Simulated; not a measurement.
Start from RhSb in the zinc blende structure (space group F-43m, No. 216; a = 5.854 Å; a hypothetical phase, not in the database extracts checked).

Computed with Kohn–Sham DFT with the r2SCAN functional, run with PAW and 500 eV plane waves, no spin-orbit coupling.

One change was made to it. Results:

```
quantity                                  base            after
-----------------------------  ---------------  ---------------
space group                    F-43m (No. 216)  F-43m (No. 216)
shortest interatomic distance          2.535 Å          2.645 Å
```

**Question.** Which change produced these results?
A) Sb → Re
B) Rh → W
C) Rh → Ru

**Answer.** B, Rh → W. For comparison, the shortest interatomic distance in the other runs: Rh → Ru gives 2.536 Å; Sb → Re gives 2.383 Å.

No symmetry-breaking start was tried, so stability is untested. As relaxed here, WSb, RuSb and ReRh are hypothetical phases, not in the database extracts checked. The final runs are not spin-polarised. An odd electron count without spin: WSb and RuSb.
